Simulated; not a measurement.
How far PBE and r2SCAN part for SiC, biaxial strain +0.61 %, plane normal [001], relaxed out of plane

The parent structure is SiC in the zinc blende structure (space group F-43m, No. 216; a = 4.380 Å). Axes: x, y, z lie along the cube axes.

(Cell as relaxed with PBE.)

Levels (PAW): PBE (420 eV, spin-orbit coupling left out); r2SCAN (500 eV, spin-orbit coupling left out).

Each level relaxes its own structure.

| base | PBE | r2SCAN |
|---|---|---|
| volume per atom | 10.50 Å³ | 10.33 Å³ |
| lattice parameter a | 8.277 bohr | 8.232 bohr |
| band gap | 1.37 eV | 1.71 eV |

It is then changed as follows: tensile biaxial strain of 0.61 % in the plane normal to [001], as in epitaxy on a mismatched substrate; the out-of-plane cell vector and the atoms relax.

```tsv
quantity	PBE	r2SCAN
smallest direct gap	4.51 eV	5.02 eV
hole mass	0.36 mₑ out of plane, 0.59 mₑ in plane (at Γ)	0.35 mₑ out of plane, 0.57 mₑ in plane (at Γ)
electron mass	0.67 mₑ along k, 0.23 mₑ across (at X)	0.63 mₑ along k, 0.23 mₑ across (at X)
mean in-plane stress (compression positive)	-2.5 GPa	-2.8 GPa
```

PBE's smallest direct gap lies 0.516 eV below r2SCAN's; PBE's in-plane stress lies 0.20 GPa above r2SCAN's. Neither level is exact; r2SCAN is the comparison here, not a measurement.

Effective masses come from finite differences of ±0.01 Å⁻¹. Along k means along the line from Γ to the band edge. No phonon test of stability was made.
